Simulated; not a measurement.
# ZnCu2SnSe4: point defects

The reference is an 8-atom supercell of ZnCu₂SnSe₄ (space group I-4, No. 82; a = 5.764 Å, c = 11.526 Å) at its relaxed geometry.

One neutral defect a cell, atoms relaxed at fixed cell.

Calculations: PBE, no spin-orbit coupling, earlier PAW set.

```json
[
 {"case": "perfect supercell", "pressure": "0.0 GPa", "largest displacement of a host atom from its site in the perfect cell": "–"},
 {"case": "Sn vacancy", "pressure": "-1.2 GPa", "largest displacement of a host atom from its site in the perfect cell": "0.25 Å"},
 {"case": "Se vacancy, symmetric start", "pressure": "0.0 GPa", "largest displacement of a host atom from its site in the perfect cell": "0.75 Å"},
 {"case": "Cu interstitial (started 2.37 Å from the nearest host atom)", "pressure": "4.9 GPa", "largest displacement of a host atom from its site in the perfect cell": "0.29 Å"},
 {"case": "Sn on a Cu site (antisite)", "pressure": "4.7 GPa", "largest displacement of a host atom from its site in the perfect cell": "1.54 Å"},
 {"case": "Sn on a Zn site (antisite)", "pressure": "4.5 GPa", "largest displacement of a host atom from its site in the perfect cell": "0.65 Å"}
]
```

The cell is small, so the values are those of an ordered compound at a high defect concentration; dilute-limit values will differ. A case with no gap was solved on a k-mesh chosen for an insulator, which is coarse for it. Defects with a symmetric start kept the site's symmetry and may sit on a saddle; the others started slightly shaken. All final runs are without spin polarisation.
